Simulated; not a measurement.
A periodic model of liquid or glassy (it is in mid-quench) B22Li14O40: The frame is taken from the quench, at a set temperature of 1232 K (mean kinetic temperature of the ramp that ends there 1395 K), run with the CHGNet potential and a short-range wall. O atoms were pushed apart under 1.9 Å during the dynamics, to hinder bonds among them. The volume is set by the preparation, not predicted. It is a model cell: composition and starting density were chosen by hand, and all elements were melted together. The stretch lasted under a few ps.

```xyz
76
Lattice="9.4359 0.0000 0.0000 0.0000 9.4359 0.0000 0.0000 0.0000 9.4359" Properties=species:S:1:pos:R:3 pbc="T T T"
B      3.6735     8.4051     2.1252
B      8.8060     2.8221     7.0160
B      4.8526     1.5659     5.6678
B      0.9516     2.1832     2.9708
B      6.5711     4.8127     4.6723
B      6.6118     6.9180     5.9405
B      4.2634     1.6437     0.6024
B      4.5359     5.9384     2.2157
B      1.0507     0.2219     1.7098
B      3.7363     0.6791     7.9875
B      4.4857     6.0205     4.8975
B      8.3513     2.8993     4.3820
B      7.6581     3.5326     9.2855
B      6.9714     6.7191     1.5208
B      4.8713     0.9270     3.0766
B      6.8313     1.2045     4.5462
B      3.3585     4.2210     0.6418
B      7.0937     7.5928     8.6463
B      1.9266     5.8173     5.9367
B      1.1547     7.9487     5.4142
B      8.4101     8.3130     6.6690
B      9.2345     7.3530     1.6507
Li     2.8465     0.6084     3.8063
Li     7.9509     0.8381     8.4880
Li     2.6000     7.0130     8.9767
Li     0.2693     5.2288     9.1709
Li     1.4011     3.0374     5.8044
Li     6.2533     3.6316     2.1843
Li     3.9036     3.1051     3.3744
Li     8.1650     1.4687     1.9406
Li     6.5938     7.8512     3.8713
Li     3.1583     4.9316     7.8319
Li     4.0040     8.6753     5.8991
Li     9.4309     5.1467     5.4662
Li     2.1667     5.6940     2.6042
Li     0.9347     0.6513     6.1328
O      2.0395     2.2002     3.6927
O      8.1310     1.4497     4.5611
O      3.3609     8.8261     7.8548
O      0.7548     1.5728     1.7780
O      6.0576     6.1576     2.6200
O      9.2189     2.9110     3.2884
O      3.2437     5.6609     5.8889
O      2.6894     5.0288     9.3841
O      3.7365     3.0140     0.1883
O      4.4415     0.7597     9.1287
O      9.1202     3.5701     5.6647
O      7.1258     3.7320     4.0590
O      4.2033     1.4901     6.9432
O      2.3796     9.3847     1.9392
O      8.1877     7.0456     2.2665
O      6.3881     0.9327     3.3265
O      3.9598     7.1879     1.4285
O      7.5316     7.9779     5.6151
O      1.4632     8.9016     4.6664
O      0.6906     6.4624     1.3166
O      0.3294     8.2570     6.5764
O      4.4138     1.4687     4.3991
O      4.3563     8.9977     3.0988
O      7.9470     8.5796     8.0223
O      1.1206     6.3738     5.0169
O      9.3919     8.8214     1.4824
O      8.1405     3.5657     7.8703
O      7.3920     2.3551     0.5212
O      4.5381     1.6826     2.0092
O      3.8814     6.0404     3.4930
O      5.3482     7.0327     5.2982
O      5.1664     4.7251     4.8590
O      7.1788     5.8770     5.2396
O      7.8432     4.7564     0.5626
O      0.1534     1.8330     7.3929
O      4.0778     4.6090     1.8456
O      6.6832     6.6811     7.5444
O      6.5438     7.4527     0.4728
O      1.2941     5.2717     6.9931
O      6.1922     1.8003     5.7940
```

Method: PBE, scalar-relativistic without spin-orbit coupling (plane waves to 420 eV, PAW). Sampling: the zone centre alone; Fermi-Dirac width 0.1 eV; no spin polarisation.

**Question.** What static pressure (without the ions' kinetic part) does the frame have on this sampling and cutoff?

**Answer.** 1.43 GPa

**Question.** Give the DFT forces beside those of the CHGNet potential, and the mean absolute difference of the components.

**Answer.** 
```tsv
atom	Fx	Fy	Fz	Fx CHGNet	Fy CHGNet	Fz CHGNet
B1	-2.71	-2.08	-2.39	-2.60	-1.47	-2.37
B2	1.71	2.05	-1.29	1.72	1.33	-1.65
B3	1.17	1.16	2.87	1.33	0.84	3.44
B4	-2.09	2.46	0.97	-1.61	2.26	1.17
B5	-2.39	-0.40	1.18	-2.34	-0.17	0.90
B6	0.25	-1.30	2.99	0.13	-0.86	3.04
B7	-0.90	6.14	2.69	-1.16	5.86	2.68
B8	0.60	1.84	3.07	0.78	1.46	2.38
B9	-0.06	-1.46	-0.67	-0.01	-1.59	-0.60
B10	1.20	-3.98	-2.48	0.49	-2.95	-2.46
B11	-2.06	-3.61	-1.64	-1.99	-3.16	-1.22
B12	1.28	1.46	0.83	0.91	1.22	0.70
B13	1.68	1.49	1.38	1.43	1.26	1.02
B14	0.40	-1.92	4.76	0.10	-2.02	4.33
B15	2.96	-1.74	1.70	2.60	-1.48	1.64
B16	0.54	2.89	2.63	0.29	2.03	3.08
B17	3.32	-0.75	2.26	3.23	-1.50	2.96
B18	-1.52	-2.55	-5.02	-0.96	-2.45	-5.10
B19	0.16	-1.37	2.57	-0.07	-1.16	2.05
B20	-3.47	-4.03	0.23	-2.35	-4.04	0.81
B21	-1.19	-1.29	0.24	-1.25	-1.06	0.10
B22	5.75	2.23	-2.05	5.40	2.28	-2.35
Li23	-1.43	-0.49	-0.08	-1.08	-0.68	0.04
Li24	0.38	1.69	0.67	0.33	1.61	0.56
Li25	0.11	0.40	0.76	0.14	0.42	0.47
Li26	-0.20	-0.07	0.32	-0.12	0.01	0.20
Li27	0.33	0.28	-0.01	0.53	0.17	-0.02
Li28	0.91	0.48	-0.62	0.60	0.42	-0.51
Li29	-0.61	0.74	0.10	-0.47	0.62	0.13
Li30	0.05	0.23	-0.03	0.07	0.10	0.14
Li31	0.12	-0.53	-0.61	0.05	-0.42	-0.42
Li32	0.09	-0.50	-2.49	0.34	-0.44	-2.96
Li33	-0.01	-0.98	0.70	-0.05	-0.86	0.64
Li34	-1.61	1.57	0.55	-1.43	1.63	0.37
Li35	-0.49	0.65	-0.21	-0.50	0.38	-0.18
Li36	-0.49	-0.07	0.37	-0.30	0.04	0.27
O37	1.17	0.94	1.53	0.96	1.13	1.30
O38	1.75	-0.13	1.43	2.10	0.10	1.47
O39	-1.88	0.20	-2.12	-1.54	-0.18	-1.93
O40	-0.45	-1.30	-1.67	-0.62	-0.94	-1.68
O41	-0.40	0.63	-4.74	-0.15	0.84	-4.65
O42	1.01	0.80	-1.16	0.86	0.89	-1.01
O43	3.72	1.13	-0.70	3.41	1.04	-0.67
O44	-2.63	2.94	-0.32	-3.06	3.51	-0.06
O45	0.68	-5.04	-0.57	0.99	-4.93	-0.47
O46	1.57	0.15	2.68	1.91	0.06	2.50
O47	-2.45	-4.58	0.02	-2.67	-4.67	0.07
O48	1.23	-1.27	-0.32	1.40	-1.15	-0.20
O49	-1.08	0.67	-2.65	-1.06	0.38	-2.51
O50	2.20	-2.60	-0.43	2.11	-2.83	-0.44
O51	-7.94	-1.46	1.84	-7.81	-1.25	2.03
O52	-2.42	-1.79	-1.63	-2.85	-1.32	-1.85
O53	-1.03	2.03	0.89	-0.96	1.74	0.68
O54	1.38	3.28	1.35	1.50	2.98	1.61
O55	2.56	2.05	-1.17	1.88	1.79	-1.45
O56	2.13	-0.31	-1.10	2.25	-0.36	-0.93
O57	0.51	-0.31	-0.36	0.33	-0.33	-0.33
O58	-2.77	0.08	0.11	-2.39	0.18	-0.43
O59	1.56	-0.27	0.64	1.42	-0.38	0.78
O60	-0.21	-0.35	0.57	-0.46	-0.68	0.59
O61	0.08	5.54	-2.21	0.03	5.48	-2.59
O62	1.08	0.66	0.06	1.19	0.32	0.03
O63	-2.67	1.18	2.14	-2.73	1.50	2.59
O64	-0.57	-0.01	-1.15	-0.36	0.37	-1.20
O65	-0.31	1.33	-2.28	-0.45	1.24	-2.75
O66	-1.27	1.90	2.41	-0.99	1.68	2.59
O67	-2.29	4.00	0.97	-2.42	3.56	0.79
O68	1.33	-0.73	-0.10	1.08	-0.73	-0.15
O69	3.27	-3.26	-0.66	3.43	-3.36	-0.73
O70	-0.84	-1.35	-1.41	-0.84	-1.37	-1.25
O71	0.84	-2.01	-1.15	0.71	-1.65	-0.97
O72	0.44	-0.45	-1.32	0.33	-0.14	-1.17
O73	-0.43	1.57	1.04	-0.21	1.67	0.98
O74	0.99	0.68	-1.77	0.94	0.75	-1.17
O75	-0.07	-0.70	1.01	0.05	-0.79	1.37
O76	0.41	-2.49	-1.96	0.54	-1.79	-2.07
```
(forces in eV/Å)
Mean absolute difference 0.218 eV/Å against an r.m.s. DFT component of 1.92 eV/Å.
